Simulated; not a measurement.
The reference is CdSe in the zinc blende structure (space group F-43m, No. 216; a = 6.133 Å). Axes: x, y, z lie along the cube axes.

Calculations: r2SCAN (PAW; 500 eV plane waves; without spin-orbit coupling).

One change was made to it. Results:

```tsv
quantity	base	after
band gap	1.04 eV	1.08 eV
electron mass (principal values)	0.093 mₑ (at Γ)	0.095 mₑ (at Γ)
gap character	direct at Γ	direct at Γ
```

Q: Which change produced these results?
A) tensor shear ε_xz = −2.31 %
B) isotropic strain +1.24 %
C) uniaxial stress, 2 GPa compression along x
D) biaxial strain −4.63 %, plane normal [001]
E) isotropic strain −0.59 %

A: E, isotropic strain −0.59 %. For comparison, the band gap in the other runs: isotropic strain +1.24 % gives 0.96 eV; biaxial strain −4.63 %, plane normal [001] gives 0.94 eV; uniaxial stress, 2 GPa compression along x gives 0.76 eV; tensor shear ε_xz = −2.31 % gives 0.92 eV.

Effective masses come from finite differences of ±0.01 Å⁻¹. One number stands for values within 4 % of each other. Beyond what the load breaks, stability against distortions was not tested. Labels are those of the standard path for the cell's own space group.
